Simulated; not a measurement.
## bcc Mo (1 1 0) on silicon (0 0 1), 2 C added to 5 surface sites at each interface (film strained to the substrate, started from cuts of the bulks and a machine-learned relaxation; slabs Si60 and Mo50C4, which can lie off the formulas)

A periodic stack without vacuum, bcc Mo (1 1 0) on silicon (0 0 1), 2 C added to 5 surface sites at each interface (film strained to the substrate, started from cuts of the bulks and a machine-learned relaxation; slabs Si60 and Mo50C4, which can lie off the formulas): substrate slab Si60, film Mo50C4, surface cells [[0, -1], [5, 1]] and [[3, 1], [8, 6]], film strained by +1.2 and +4.6 %, outermost planes Si/Si and Mo/Mo as cut, which need not be the usual terminations and can put a slab off its formula.

The start was prepared with a machine-learned potential, and the result is one local minimum, with the in-plane cell held and forces under 0.04 eV/Å; the film can end far from its bulk form.

Computed with PBE (plane waves to 420 eV, PAW). No spin–orbit coupling; the runs are not spin-polarised; PBE gaps are too small against experiment. Its k-point mesh 6×2×1, Fermi–Dirac width 0.05 eV.

The interface area is 74.8 Å². The period comes out as 26.87 Å and the heights between the nearest atoms of the two slabs at the two interfaces is 0.70 and 0.20 Å. The Mo–Si contacts across the interfaces within 1.22 times the sum of covalent radii is 50, mean 2.68 Å and the C–Si contacts across the interfaces within 1.22 times the sum of covalent radii is 3, mean 1.97 Å. The hole barrier (PBE) is 0.34 eV. The electron barrier (PBE) comes out as 0.26 eV. These are single values for the whole stack, whose two interfaces differ in structure, so neither interface's own barrier is resolved.

```
CELL_PARAMETERS angstrom
      5.47002    -0.00004    -0.01375
      8.20517    13.67463     0.09409
     -0.31705     0.93727    26.88240
ATOMIC_POSITIONS crystal
  Si 0.02656 0.01178 0.04826
  Si 0.20325 0.20840 0.04871
  Si 0.37813 0.41581 0.06038
  Si 0.58529 0.61759 0.04583
  Si 0.79942 0.81776 0.04978
  Si 0.23156 0.08456 0.99921
  Si 0.12850 0.35828 0.01488
  Si 0.37805 0.49993 0.98957
  Si 0.69293 0.72039 0.99947
  Si 0.91828 0.91329 0.99935
  Si 0.52687 0.00696 0.15071
  Si 0.72326 0.20377 0.15288
  Si 0.91480 0.40561 0.15232
  Si 0.11033 0.60949 0.15228
  Si 0.32185 0.80390 0.15127
  Si 0.62330 0.11072 0.09847
  Si 0.81544 0.30613 0.10174
  Si 0.97541 0.51838 0.10354
  Si 0.20893 0.70957 0.09901
  Si 0.41546 0.90898 0.10210
  Si 0.04145 0.99633 0.25353
  Si 0.23835 0.19726 0.25426
  Si 0.43997 0.39635 0.25318
  Si 0.63964 0.59747 0.25312
  Si 0.83673 0.79928 0.25414
  Si 0.13536 0.10060 0.20288
  Si 0.32761 0.30104 0.20271
  Si 0.52392 0.50172 0.20252
  Si 0.72656 0.70365 0.20357
  Si 0.93323 0.90103 0.20213
  Si 0.55142 0.98941 0.35809
  Si 0.76022 0.18503 0.35503
  Si 0.95900 0.39123 0.35374
  Si 0.16551 0.58795 0.35471
  Si 0.35660 0.79075 0.35538
  Si 0.64797 0.09056 0.30461
  Si 0.84609 0.29277 0.30507
  Si 0.05268 0.49339 0.30332
  Si 0.25063 0.69387 0.30422
  Si 0.44853 0.89454 0.30527
  Si 0.05284 0.98135 0.46492
  Si 0.27430 0.18016 0.45957
  Si 0.51681 0.36769 0.44899
  Si 0.67740 0.58738 0.45747
  Si 0.85673 0.78384 0.45513
  Si 0.15504 0.08317 0.41027
  Si 0.36212 0.28054 0.40318
  Si 0.57902 0.48624 0.40615
  Si 0.77155 0.68425 0.40422
  Si 0.96982 0.88512 0.40807
  Si 0.14908 0.09100 0.53549
  Si 0.49972 0.20556 0.53423
  Si 0.04870 0.36926 0.53522
  Si 0.27394 0.56022 0.54187
  Si 0.59966 0.65437 0.53867
  Si 0.62036 0.01771 0.50874
  Si 0.84704 0.27128 0.51423
  Si 0.12994 0.47870 0.49167
  Si 0.03862 0.75120 0.53748
  Si 0.50290 0.88725 0.51045
  Mo 0.71241 0.39625 0.60431
  Mo 0.11072 0.47561 0.60722
  Mo 0.88509 0.67775 0.60688
  Mo 0.49400 0.58450 0.61369
  Mo 0.66494 0.87907 0.60303
  Mo 0.28340 0.78152 0.60666
  Mo 0.05690 0.96129 0.56807
  Mo 0.86635 0.18757 0.60482
  Mo 0.52423 0.08103 0.60159
  Mo 0.25381 0.26801 0.61571
  Mo 0.09158 0.21884 0.69222
  Mo 0.49702 0.32403 0.68922
  Mo 0.30111 0.52504 0.69124
  Mo 0.89537 0.42385 0.68989
  Mo 0.10022 0.72674 0.68826
  Mo 0.71008 0.62411 0.69053
  Mo 0.50176 0.82424 0.68646
  Mo 0.28733 0.02331 0.68161
  Mo 0.89910 0.92352 0.68485
  Mo 0.69363 0.11938 0.68917
  Mo 0.50884 0.06351 0.76882
  Mo 0.90496 0.16449 0.76914
  Mo 0.71688 0.36635 0.77072
  Mo 0.30647 0.26555 0.77098
  Mo 0.52046 0.56902 0.77095
  Mo 0.12090 0.46844 0.77008
  Mo 0.91747 0.66919 0.77010
  Mo 0.71107 0.86802 0.76746
  Mo 0.31701 0.76729 0.76910
  Mo 0.11222 0.96394 0.76789
  Mo 0.92995 0.90938 0.84883
  Mo 0.32291 0.00854 0.84923
  Mo 0.12611 0.20666 0.85162
  Mo 0.71813 0.10701 0.84910
  Mo 0.92046 0.41159 0.84905
  Mo 0.51267 0.31013 0.85036
  Mo 0.33940 0.51058 0.85119
  Mo 0.14138 0.71129 0.85092
  Mo 0.74286 0.61191 0.85317
  Mo 0.53816 0.80947 0.85162
  Mo 0.31252 0.77621 0.93107
  Mo 0.73480 0.84558 0.93368
  Mo 0.55699 0.03761 0.92848
  Mo 0.14019 0.96234 0.93207
  Mo 0.30041 0.22625 0.94681
  Mo 0.89201 0.16005 0.92434
  Mo 0.75535 0.36415 0.92917
  Mo 0.58262 0.59118 0.94888
  Mo 0.14607 0.43382 0.92987
  Mo 0.02097 0.64138 0.92989
  C  0.48148 0.33386 0.61079
  C  0.25724 0.02340 0.60455
  C  0.52672 0.29365 0.93321
  C  0.79623 0.45167 0.98207
```
